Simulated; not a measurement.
A periodic model of molten Si$_{24}$O$_{48}$C: The frame is taken from the liquid, at a set temperature of 3500 K (mean kinetic temperature of the stretch 3664 K), run with the CHGNet potential and a short-range wall. O atoms were pushed apart under 1.9 Å during the dynamics, to hinder bonds among them. The volume is set by the preparation, not predicted. It is a model cell: composition and starting density were chosen by hand, and all elements were melted together. The stretch lasted under a few ps.

```xyz
73
Lattice="10.3149 0.0000 0.0000 0.0000 10.3149 0.0000 0.0000 0.0000 10.3149" Properties=species:S:1:pos:R:3 pbc="T T T"
Si     5.4254     0.2190     5.5485
Si     2.5694     1.1128     0.0182
Si     4.8375     3.3922     5.4236
Si     7.2185     5.3407     1.6097
Si     2.5859     3.3458     7.6890
Si     5.9993     5.7303     6.8010
Si     8.3973     0.3084     6.8585
Si     4.4527     6.7559     4.8507
Si     0.2408     9.6924     4.6559
Si    10.1779     6.5214     3.6919
Si     9.9000     2.9783     7.7368
Si     3.6782     8.7457     0.4210
Si     5.5700     6.5453     9.7968
Si     1.3704     4.7102     2.0489
Si     0.8871     8.6872     9.7200
Si     4.8791     4.3908     2.6610
Si     2.7933     6.6114     6.9242
Si     3.9038     9.8734     3.2086
Si     2.5739     9.5286     5.9571
Si     3.6691     4.0604     0.2520
Si     9.3135     3.5370     0.5109
Si     8.7092     5.9481     6.8531
Si     9.3802     8.2600     8.5589
Si     0.9395     1.8288     2.5197
O      6.2936     6.2460     8.4638
O      4.8648     6.9864     6.6290
O      6.6944     4.3644     2.5801
O      8.5263     9.5610     8.1751
O      1.0935     3.3036     3.0566
O      5.7595     2.0555     5.6409
O      2.7970     3.0898     9.3956
O      9.3835     8.3912     0.0304
O      9.0345    10.2273     5.2476
O      6.8888     0.0667     6.6506
O      3.7891     0.1411     6.2899
O     10.2400     8.2728     3.8536
O      8.8372     4.3024     7.0904
O      1.2823     0.1621     9.8739
O      9.9482     2.2401     1.4193
O     10.0680     3.1770     9.4260
O      8.6554     7.0144     8.2155
O      3.8190     0.1404     9.9661
O      8.7984     6.1585     2.5755
O      2.6773     4.8617     1.0720
O      9.0991     1.7049     7.3161
O      3.8019     3.3044     6.6892
O      4.5712     7.8597     9.7356
O      5.1378     4.8646     5.7460
O      2.3289     4.9536     7.2519
O      4.4164     5.9844     3.1620
O      7.8056     1.2285     9.6784
O      0.9135     0.4525     3.3631
O      2.6614     1.6937     1.9230
O      9.8603     6.1929     5.5946
O      4.0565     8.7323     2.0316
O      4.7619     3.3550     3.7928
O      4.4193     3.4341     1.3416
O      2.8818     9.2634     4.2843
O      2.1626     8.5746     0.4707
O      6.5195     9.7292    10.2307
O      2.5593     8.2792     7.1295
O      1.0665     3.0523     7.5725
O      7.3181     5.3907     5.9327
O     10.2277     4.8216     1.3081
O      6.4019     6.4453     0.7940
O      4.4395     5.1249     9.4023
O      1.3830     6.0266     3.0565
O      3.0269     6.5641     5.3450
O      7.8015     4.1853     0.4157
O      1.0220    10.1453     6.0668
O      5.4247     9.5733     4.1790
O      0.5710     8.0133     8.2898
C      6.7461     0.6015     9.7976
```

Calculation: PBE, scalar-relativistic without spin-orbit coupling (plane waves to 420 eV, PAW). Sampling: the zone centre alone; Fermi-Dirac width 0.1 eV; no spin polarisation.

**Question.** What static pressure (without the ions' kinetic part) does the frame have on this sampling and cutoff?

**Answer.** -0.45 GPa

**Question.** Give the DFT forces beside those of the CHGNet potential, and the mean absolute difference of the components.

**Answer.** 
```csv
atom,Fx,Fy,Fz,Fx CHGNet,Fy CHGNet,Fz CHGNet
Si1,1.71,2.87,1.90,1.85,2.87,2.40
Si2,-1.04,-0.99,2.29,-0.92,-1.05,1.86
Si3,0.17,-5.81,-0.89,0.02,-5.41,-0.64
Si4,8.44,2.69,-3.02,8.28,2.39,-2.96
Si5,0.79,4.08,1.00,0.91,3.52,0.59
Si6,-0.48,3.15,2.55,0.30,2.53,2.35
Si7,2.92,-1.30,-1.47,3.00,-1.40,-1.18
Si8,4.69,0.62,-3.54,3.39,-0.69,-1.73
Si9,-3.14,2.12,-2.08,-2.94,1.83,-1.73
Si10,-3.12,1.62,0.03,-3.08,1.52,0.71
Si11,-6.83,3.76,3.19,-6.58,4.19,2.80
Si12,4.40,3.66,0.44,3.50,3.52,-0.01
Si13,-5.02,-1.55,-1.92,-5.05,-1.49,-2.26
Si14,-2.81,-0.84,1.17,-2.46,-0.69,1.55
Si15,0.27,4.49,5.88,0.01,3.66,5.84
Si16,2.09,2.69,-0.14,2.34,2.47,-0.49
Si17,0.91,-1.24,1.16,0.44,-1.56,0.71
Si18,2.19,1.02,-0.45,2.09,-0.71,0.13
Si19,-0.53,-2.03,-0.54,-1.51,-1.93,-0.30
Si20,-0.72,3.03,-10.62,-0.66,3.20,-10.55
Si21,3.11,0.12,1.47,2.82,0.13,1.16
Si22,1.88,-2.78,-2.74,1.50,-2.49,-2.77
Si23,-4.66,5.03,4.65,-4.22,5.28,5.21
Si24,0.01,-0.54,-3.00,0.19,-0.55,-2.55
O25,2.25,-1.40,-4.37,2.02,-1.19,-4.30
O26,0.27,-0.03,0.41,0.63,0.26,-0.02
O27,-5.70,-2.85,4.37,-5.82,-2.61,4.39
O28,1.65,0.84,-2.24,1.72,0.83,-2.65
O29,1.68,3.77,1.08,1.78,4.03,0.77
O30,-0.87,-2.23,-0.37,-0.71,-2.67,-0.47
O31,1.22,-1.00,-0.11,1.19,-0.93,0.68
O32,4.82,0.40,-3.59,5.02,0.34,-3.58
O33,0.65,-0.25,1.30,0.45,-0.13,1.36
O34,-6.20,-0.36,-2.40,-6.49,-0.32,-2.62
O35,4.25,1.81,0.42,4.49,1.85,0.32
O36,0.96,-1.09,0.63,1.02,-0.86,0.53
O37,3.53,-1.93,2.87,4.10,-2.76,3.51
O38,-1.34,0.17,-1.17,-1.36,1.07,-1.23
O39,0.03,-1.15,0.78,0.07,-1.25,0.77
O40,-1.91,0.37,-1.13,-1.97,0.50,-0.62
O41,-2.96,-7.78,-4.89,-3.33,-8.06,-5.13
O42,0.24,-1.40,1.34,0.68,-1.30,1.36
O43,-0.28,0.56,1.77,-0.39,0.73,1.82
O44,-4.98,2.95,2.50,-5.15,2.65,2.49
O45,-0.64,-1.40,-0.95,-0.48,-1.45,-0.91
O46,-0.44,-3.36,-0.12,-0.34,-3.71,-0.01
O47,0.42,-1.10,0.40,0.52,-0.80,0.62
O48,0.10,1.94,-0.10,-0.26,3.09,-0.57
O49,0.17,4.67,0.85,0.11,5.84,1.19
O50,0.73,-2.64,-0.49,1.00,-2.38,-0.06
O51,-3.66,0.77,-0.27,-2.65,1.01,-0.09
O52,-2.03,-0.74,1.85,-2.05,-0.89,1.67
O53,-2.55,-1.88,-3.82,-2.78,-1.43,-4.02
O54,-0.26,0.94,-1.07,-0.30,1.01,-1.51
O55,0.39,-0.08,-1.53,0.72,0.48,-0.76
O56,-2.02,-1.88,2.98,-2.07,-1.80,2.75
O57,5.98,-2.70,5.07,6.06,-2.51,5.28
O58,-2.68,-1.53,3.10,-1.90,-1.01,2.22
O59,-4.60,-3.70,-1.04,-4.39,-3.87,-1.02
O60,-1.03,4.66,-1.81,-1.02,3.79,-1.36
O61,0.54,-0.36,-1.28,0.62,-0.68,-1.14
O62,3.77,-2.46,-3.15,3.34,-2.37,-3.24
O63,0.68,3.88,2.03,0.38,4.19,1.58
O64,0.83,-1.86,-2.32,0.60,-1.93,-2.48
O65,0.73,0.43,1.77,0.73,0.42,1.89
O66,-0.06,-0.28,3.59,-0.20,-0.67,3.67
O67,-2.14,0.13,1.07,-1.78,-0.08,0.77
O68,-5.76,-1.16,-0.95,-4.96,-0.88,-1.90
O69,0.74,1.07,0.88,0.97,0.91,0.70
O70,2.11,-1.28,-0.94,2.33,-1.37,-1.14
O71,-0.26,1.84,1.50,-0.73,2.03,0.84
O72,3.82,-0.03,-0.57,3.96,0.29,-0.65
C73,4.57,-5.14,2.84,3.42,-4.54,2.15
```
(forces in eV/Å)
Mean absolute difference 0.302 eV/Å against an r.m.s. DFT component of 2.69 eV/Å.
